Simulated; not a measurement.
Consider MgSe in the rock salt structure (space group Fm-3m, No. 225; a = 5.391 Å). Axes: x, y, z lie along the cube axes.

Method: Kohn–Sham DFT with the LDA functional, run with PAW and 420 eV plane waves, no SOC.

Strains are applied to the cell and any free atomic positions relax.

One change was made to it. Results:

| quantity | base | after |
|---|---|---|
| energy relative to the base (free energy F) | 0 meV/atom | +0.9 meV/atom |
| pressure (mean of the normal stresses, compression positive) | 0.00 GPa | 0.73 GPa |

### Question
Which change produced these results?
A. uniaxial strain ε_zz = −2.00 %
B. uniaxial strain ε_zz = +3.00 %
C. uniaxial strain ε_zz = +2.00 %
D. uniaxial strain ε_zz = −2.50 %
E. uniaxial strain ε_zz = −1.00 %

### Answer
E, uniaxial strain ε_zz = −1.00 %. For comparison, the energy relative to the base in the other runs: uniaxial strain ε_zz = −2.00 % gives +3.6 meV/atom; uniaxial strain ε_zz = +3.00 % gives +6.6 meV/atom; uniaxial strain ε_zz = −2.50 % gives +5.7 meV/atom; uniaxial strain ε_zz = +2.00 % gives +3.1 meV/atom.

Stability against distortions was not tested.
